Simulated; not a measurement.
**K: response to strain**

Start from K in the bcc (W type) structure (space group Im-3m, No. 229; a = 5.2881 Å; relaxed with 0.1 eV smearing).

Strains are applied to the cell and any free atomic positions relax.

The values are results of Kohn–Sham DFT with the PBE functional, run with PAW and 420 eV plane waves, spin-orbit coupling left out, not measurements.

Notes on the quantities. energy relative to the base: free energy F.

```json
[
 {"case": "base", "volume per atom": "73.94 Å³", "pressure": "0.0 GPa", "energy relative to the base": "0 meV/atom"},
 {"case": "isotropic strain −3.00 %", "volume per atom": "67.48 Å³", "pressure": "?", "energy relative to the base": "?"},
 {"case": "isotropic strain −2.50 %", "volume per atom": "68.53 Å³", "pressure": "0.3 GPa", "energy relative to the base": "+4.9 meV/atom"},
 {"case": "isotropic strain −2.00 %", "volume per atom": "69.59 Å³", "pressure": "0.2 GPa", "energy relative to the base": "+3.1 meV/atom"},
 {"case": "isotropic strain −1.50 %", "volume per atom": "70.66 Å³", "pressure": "0.2 GPa", "energy relative to the base": "+1.7 meV/atom"},
 {"case": "isotropic strain −0.50 %", "volume per atom": "72.83 Å³", "pressure": "0.1 GPa", "energy relative to the base": "+0.2 meV/atom"},
 {"case": "isotropic strain +0.50 %", "volume per atom": "75.05 Å³", "pressure": "-0.1 GPa", "energy relative to the base": "+0.2 meV/atom"},
 {"case": "isotropic strain +1.00 %", "volume per atom": "76.18 Å³", "pressure": "-0.1 GPa", "energy relative to the base": "+0.7 meV/atom"},
 {"case": "isotropic strain +2.00 %", "volume per atom": "78.46 Å³", "pressure": "-0.2 GPa", "energy relative to the base": "+2.8 meV/atom"},
 {"case": "isotropic strain +2.50 %", "volume per atom": "79.62 Å³", "pressure": "-0.2 GPa", "energy relative to the base": "?"}
]
```

What belongs in the blanks?


- isotropic strain −3.00 %, pressure: 0.4 GPa
- isotropic strain −3.00 %, energy relative to the base: +7.2 meV/atom
- isotropic strain +2.50 %, energy relative to the base: +4.3 meV/atom

Stability against distortions was not tested.
